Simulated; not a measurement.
## MgB2: response to strain

Consider MgB2 (space group P6/mmm, No. 191; a = 3.064 Å, c = 3.498 Å; relaxed with 0.1 eV smearing). Axes: x lies along a and z along c of the hexagonal cell.

Strains are applied to the cell and any free atomic positions relax.

Calculations: DFT with PBEsol, PAW potentials and a 420 eV plane-wave cutoff, without spin-orbit coupling.

Notes on the quantities. energy relative to the base: free energy F; pressure: mean of the normal stresses, compression positive.

```
change                          energy relative to the base  pressure  volume per atom
------------------------------  ---------------------------  --------  ---------------
base                                             0 meV/atom   0.0 GPa          9.48 Å³
uniaxial strain ε_zz = −3.00 %                          [?]       [?]          9.19 Å³
uniaxial strain ε_zz = −1.50 %                +1.8 meV/atom   1.8 GPa          9.34 Å³
uniaxial strain ε_zz = −1.00 %                +0.8 meV/atom   1.2 GPa          9.38 Å³
uniaxial strain ε_zz = −0.50 %                +0.2 meV/atom   0.6 GPa          9.43 Å³
uniaxial strain ε_zz = +0.50 %                +0.2 meV/atom  -0.6 GPa          9.53 Å³
uniaxial strain ε_zz = +1.00 %                +0.8 meV/atom  -1.1 GPa          9.57 Å³
uniaxial strain ε_zz = +1.50 %                +1.8 meV/atom  -1.6 GPa          9.62 Å³
uniaxial strain ε_zz = +2.00 %                          [?]  -2.1 GPa          9.67 Å³
uniaxial strain ε_zz = +2.50 %                +4.8 meV/atom  -2.6 GPa          9.72 Å³
```

Question: What belongs in the blanks?

Answer: 
- uniaxial strain ε_zz = −3.00 %, energy relative to the base: +7.3 meV/atom
- uniaxial strain ε_zz = −3.00 %, pressure: 3.7 GPa
- uniaxial strain ε_zz = +2.00 %, energy relative to the base: +3.1 meV/atom

Stability against distortions was not tested. The final runs are not spin-polarised.
